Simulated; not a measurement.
A structure of Si 3C slid on a shuffle plane off equilibrium:

```yaml
crystal:
  lattice:
    - [3.86787, 0.00000, 0.00000]
    - [-1.93394, 3.34968, 0.00000]
    - [0.00000, 1.11656, 18.94864]
  atoms:
    - { symbol: Si, position: [0.00000, 0.00000, 0.00000] }
    - { symbol: Si, position: [0.97917, 0.95833, 0.12500] }
    - { symbol: Si, position: [0.30556, 0.61111, 0.16667] }
    - { symbol: Si, position: [0.28472, 0.56944, 0.29167] }
    - { symbol: Si, position: [0.61111, 0.22222, 0.33333] }
    - { symbol: Si, position: [0.59028, 0.18056, 0.45833] }
    - { symbol: Si, position: [0.91667, 0.83333, 0.50000] }
    - { symbol: Si, position: [0.89583, 0.79167, 0.62500] }
    - { symbol: Si, position: [0.22222, 0.44445, 0.66667] }
    - { symbol: Si, position: [0.20139, 0.40278, 0.79167] }
    - { symbol: Si, position: [0.52778, 0.05556, 0.83333] }
    - { symbol: Si, position: [0.67361, 0.34722, 0.95833] }
```

Computed with PBE (plane waves to 420 eV, PAW). Scalar-relativistic, without spin–orbit coupling. Its k-point mesh 9×9×2, Fermi–Dirac width 0.01 eV.

Q: What forces act on the atoms (eV/Å, in the order given)?

A: 
```csv
atom,Fx,Fy,Fz
Si1,0.000,0.245,0.033
Si2,0.000,-0.142,0.060
Si3,0.000,0.025,-0.023
Si4,0.000,-0.022,0.030
Si5,0.000,0.005,-0.025
Si6,0.000,-0.005,0.025
Si7,0.000,0.022,-0.030
Si8,0.000,-0.025,0.023
Si9,0.000,0.142,-0.060
Si10,0.000,-0.245,-0.033
Si11,0.000,1.141,0.632
Si12,0.000,-1.141,-0.632
```
